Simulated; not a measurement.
Functionals compared on the (10-1) surface of monoclinic ZrO2 in its 1x1 cell (cut with top plane O + Zr, bottom plane O + Zr), relaxed from an ideal cut (the real face may reconstruct), outermost plane spacing 0.17 Å in the ideal cut (one of several cuts of this face), with 1 Zr a cell over the bulk's ratio (in the relaxation O ended outermost), in the program (plane waves, PAW). The structure was relaxed with PBE; the other rows are single points on it, each with its references at the same level. The ionisation potential is the depth below vacuum of bulk ZrO2's valence band edge, lined up with the slab's interior. It isn't that of the slab's highest filled level, which lies well above this edge, since the surplus Zr brings extra electrons. Cutoff 420 eV (500 eV for r2SCAN).

Model: 34-atom slab, O22Zr12, 10.6 Å thick at the start, 5x4x1 mesh, Fermi-Dirac 0.025 eV, dipole correction, all atoms relaxed; symmetry of the start imposed; no spin (no spin-polarised run to compare, though such a face may carry moments), no spin-orbit, no U. Its gap by band count is narrow, 0.13 eV on this mesh, and the smearing reaches across it. These notes are the PBE run's.

| functional | ionisation potential (eV) | rough cost of the single point |
|---|---|---|
| PBE | 7.19 | – |
| LDA | 7.32 | around 3 core-minutes (rough) |
| PBEsol | 7.16 | around 3 core-minutes (rough) |
| RPBE | 7.13 | around 4 core-minutes (rough) |
| r2SCAN | 7.74 | around 8 core-minutes (rough) |

The program is an electronic-structure code.
